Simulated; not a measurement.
Defect: Sr vacancy in SrMoO4 (I4_1/a), charge state -2. Calculation: PBE, PAW (plane waves to 420 eV).

Cell of 96 host sites held at the relaxed PBE lattice; the Γ point alone; Fermi-Dirac width 0.01 eV, spin-restricted; finite-size errors left in. Energies are static. The charge state is imposed; whether it is stable for some Fermi level was not computed. Forms of the defect that were not tried may lie lower.

Barriers: single points on a 2×2×2 k-point mesh shifted by half a step at the bands' geometries.

The step: a nearby Sr atom hops onto the vacant site. Atoms about the jump, Cartesian Å from the middle of the jump, before and after:

```csv
atom,x0,y0,z0,x1,y1,z1
Sr1,1.28,0.01,-1.45,-1.28,-0.01,1.45
O2,0.72,-1.58,0.42,0.61,-1.54,0.64
O3,-0.61,1.54,-0.64,-0.72,1.58,-0.42
O4,2.11,1.41,0.56,2.13,1.54,0.64
O5,-2.13,-1.54,-0.64,-2.11,-1.41,-0.56
O6,0.22,2.09,2.64,0.05,2.00,2.55
O7,-0.05,-2.00,-2.55,-0.22,-2.09,-2.64
Mo8,1.41,2.74,1.54,1.35,2.78,1.59
Mo9,-1.35,-2.78,-1.59,-1.41,-2.74,-1.54
```

**Question.** Predict the transition state.

**Answer.** 
```tsv
atom	x	y	z
Sr1	-0.01	0.00	0.01
O2	0.80	-2.04	0.58
O3	-0.81	2.03	-0.57
O4	1.98	1.44	0.56
O5	-1.99	-1.44	-0.56
O6	0.12	2.05	2.53
O7	-0.13	-2.05	-2.53
Mo8	1.37	2.81	1.56
Mo9	-1.39	-2.81	-1.55
```
It lies 1.67 eV above the start and 1.67 eV above the end. The saddle point's order was not checked, and it lies on a symmetry element of the cell, where a band can be held.
